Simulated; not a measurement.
Starting structure for Al on the 1x1 (100) surface of rock-salt TiN (cut with top plane N + Ti), one in a 2x1 cell, started at the site 'bridge N-Ti (span 2.1 Å)'.

Host crystal: rock-salt TiN, a metal or without a clear band gap (PBE).

```
CELL_PARAMETERS angstrom
      6.00603     0.00000     0.00000
      0.00000     3.00301     0.00000
      0.00000     0.00000    25.50000
ATOMIC_POSITIONS crystal
  N  0.00000 0.00000 0.37332
  N  0.50000 0.00000 0.37332
  Ti 0.25000 0.50000 0.37990
  Ti 0.75000 0.50000 0.37990
  N  0.25000 0.50000 0.45741
  N  0.75000 0.50000 0.45741
  Ti 0.00000 0.00000 0.45964
  Ti 0.50000 0.00000 0.45964
  N  0.00000 0.00000 0.54259
  N  0.50000 0.00000 0.54259
  Ti 0.25000 0.50000 0.54036
  Ti 0.75000 0.50000 0.54036
  N  0.25000 0.50000 0.62668
  N  0.75000 0.50000 0.62668
  Ti 0.00000 0.00000 0.62010
  Ti 0.50000 0.00000 0.62010
  Al 0.12500 0.25000 0.72551
```

Computed with PBE (plane waves to 420 eV, PAW).

Slab: 17 atoms, 6.5 Å thick at the start under the adsorbate (thin: gaps and levels are the slab's own); k 5x10x1, smearing 0.1 eV, dipole-corrected; 8 atoms held, the rest relaxed; start symmetry kept, larger cells not searched; no spin, no spin-orbit, no U, no dispersion correction. Held atoms (counted from 1): 1, 2, 3, 4, 5, 6, 7, 8.

Task: Which atoms move most when this structure relaxes, how far, and what energy is gained?

Result: the energy falls by 0.92 eV. At the end it is bonded to N + 4 Ti. In PBE it is, or lies within 0.03 eV of, the lowest of the starts that converged. Moves over a fifth of the largest (Å, atoms counted from 1):

| atom | Δx | Δy | Δz |
|---|---|---|---|
| Al17 | 0.75 | 0.75 | -0.59 |

Path of the relaxation:

```
step  E − E_final (eV)  largest force component (eV/Å)
----  ----------------  ------------------------------
1                0.923                           0.696
2                0.744                           0.529
4                0.371                           0.780
5                0.211                           0.788
6                0.068                           0.383
7                0.041                           0.686
9                0.000                           0.052
10               0.000                           0.006
```
